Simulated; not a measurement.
Start from Nb in the bcc (W type) structure (space group Im-3m, No. 229; relaxed with 0.1 eV smearing).

```xyz
1
Lattice="-1.6557 1.6557 1.6557 1.6557 -1.6557 1.6557 1.6557 1.6557 -1.6557" Properties=species:S:1:pos:R:3 pbc="T T T"
Nb     0.0000     0.0000     0.0000
```

Cartesian axes are those of the cell as printed.

The values are results of DFT with PBE, PAW potentials and a 420 eV plane-wave cutoff, scalar-relativistic without spin-orbit coupling, not measurements.

Before the change:

```
Quantity           Result
---------------  --------
Volume per atom  18.16 Å³
```

One thing is altered: tensile biaxial strain of 2.09 % in the plane normal to [001], as in epitaxy on a mismatched substrate; the out-of-plane cell vector and the atoms relax.

Task: How does this affect the volume per atom?

Result: The volume per atom grows by 0.32 Å³ to 18.48 Å³.

Task: Estimate the effect on the in-plane stress.

Result: The mean in-plane stress (compression positive) amounts to -4.2 GPa.

Task: Predict the new energy relative to the base.

Result: The energy increases by 10 meV/atom.

Stability against distortions was not tested. The final runs are not spin-polarised.
